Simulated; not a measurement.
End structure of the (111)B surface of zinc-blende InP (in the relaxation like top atoms buckled by 0.6 Å), P-terminated, ideal P-terminated 1x1 (bottom of the slab: 3 H on 4 bottom sites):

```
CELL_PARAMETERS angstrom
      8.42871     0.00000     0.00000
     -4.21436     7.29948     0.00000
      0.00000     0.00000    29.00000
ATOMIC_POSITIONS crystal
  In 0.32884 0.17116 0.33406
  In 0.84233 0.17116 0.33406
  In 0.32884 0.65767 0.33406
  In 0.83333 0.66667 0.35636
  P  0.16667 0.33333 0.36845
  P  0.66171 0.32343 0.36728
  P  0.17657 0.83829 0.36728
  P  0.66171 0.83829 0.36728
  In 0.16667 0.33333 0.45670
  In 0.66667 0.33333 0.45670
  In 0.16667 0.83333 0.45670
  In 0.66667 0.83333 0.45670
  P  0.00000 0.00000 0.48637
  P  0.50000 0.00000 0.48637
  P  0.00000 0.50000 0.48637
  P  0.50000 0.50000 0.48637
  In 0.00090 0.00179 0.57533
  In 0.50000 0.00000 0.57627
  In 0.00090 0.49910 0.57533
  In 0.49821 0.49910 0.57533
  P  0.33299 0.16701 0.60556
  P  0.83402 0.16701 0.60556
  P  0.33299 0.66598 0.60556
  P  0.83333 0.66667 0.60300
  In 0.32055 0.17945 0.69612
  In 0.85890 0.17945 0.69612
  In 0.32055 0.64110 0.69612
  In 0.83333 0.66667 0.69292
  P  0.16667 0.33333 0.73675
  P  0.66485 0.32969 0.71465
  P  0.17031 0.83515 0.71465
  P  0.66485 0.83515 0.71465
  H  0.33284 0.16716 0.27414
  H  0.83432 0.16716 0.27414
  H  0.33284 0.66568 0.27414
```

Model: 35-atom slab, 13.0 Å thick at the start with caps and adatoms (thin: gaps and levels are the slab's own), 3x3x1 mesh, Fermi-Dirac 0.025 eV, dipole correction, single point; on the structure that PBE left under its start's symmetry; spin-polarised, ending with about 3.0 μB a cell; orders that need a larger cell were not tried, no spin-orbit, no U. The program's check for a lower electronic state was not made. In PBE it is, or lies within 0.01 eV a 1x1 cell of, the lowest of the 2 structures of its composition computed so far; subsurface sites and larger cells were not tried.

Estimate the highest filled level below the top vacuum level that r2SCAN, at the PBE geometry and the start's symmetry returns for this input.

5.45 eV

What gap of the slab on its k-mesh does r2SCAN, at the PBE geometry and the start's symmetry give?

0.50 eV
